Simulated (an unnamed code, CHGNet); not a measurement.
For Bi₂TeSe₂ (R-3m, No. 166, 5 atoms in the cell; start mp-31406; a hypothetical ordering with Te in the middle of each quintuple layer and Se in its outer layers, whereas the real compound has Se in the middle and Se and Te mixed outside), the machine-learned potential CHGNet-r²SCAN (trained on r²SCAN data) gives:

| Item | Result |
|---|---|
| lattice parameter a | 4.411 Å |
| c axis length | 28.083 Å |
| enthalpy of formation | -0.416 eV/atom |

What does PBEsol in the unnamed code (plane waves, PAW) give for the same quantities?


- lattice constant a: 4.221 Å (falls by 4.3 %)
- lattice parameter c: 29.061 Å (grows by 3.5 %)
- formation enthalpy: -0.300 eV/atom (moves by +0.116 eV/atom)

Changes are worked out from the printed values.

Unless a cell is named, each level is at its own relaxed cell (CHGNet-r²SCAN 31.55, PBEsol 29.89 Å³/atom).

Levels without +SOC leave out spin–orbit coupling, which shifts energies and cells of such heavy elements.

Caveats: the relaxation could not lower the start's symmetry, so the cell can be a saddle point above a distorted one (CHGNet-r²SCAN, PBEsol). The unnamed code's density-functional and Hartree–Fock values are scalar-relativistic unless marked +SOC, with PAW data made under PBE.

A start named mp-… is a Materials Project structure, which need not be a measured phase.

The unnamed code is a program for electronic structure.
